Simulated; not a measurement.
**How the band gap of CdSiN2 (model structure, from the AgBiO2 type, R-3m, No. 166) moves with the method**

No measured value is used here.

| level (code) | value (eV) |
|---|---|
| LDA | 0.00 |
| PBE+SOC | 0.00 |
| PBEsol+SOC | 0.00 |
| r²SCAN+SOC | 0.25 (indirect) |
| HSE06 | 0.87 |

Computed values are for a static lattice. Spin–orbit coupling is included only where a level's name says +SOC; with heavier elements it mostly lowers gaps and can invert bands. A gap of zero means that the bands touch or overlap; how far they overlap is not shown.  r²SCAN+SOC: the gap is read on the k mesh or supercell of the run alone and can be too large. HSE06: PBE has no gap here, and a hybrid on a coarse mesh can open a false one. Values are at the PBE-D3(BJ) cell. Cutoffs and k meshes differ between the levels. The program's density-functional and Hartree–Fock values are scalar-relativistic unless marked +SOC, with PAW data made under PBE.

A model structure was made by putting elements into a prototype or built by hand; it is no filed structure, need not be a known phase, and can be a saddle point held by its symmetry.

The program is an electronic-structure code.
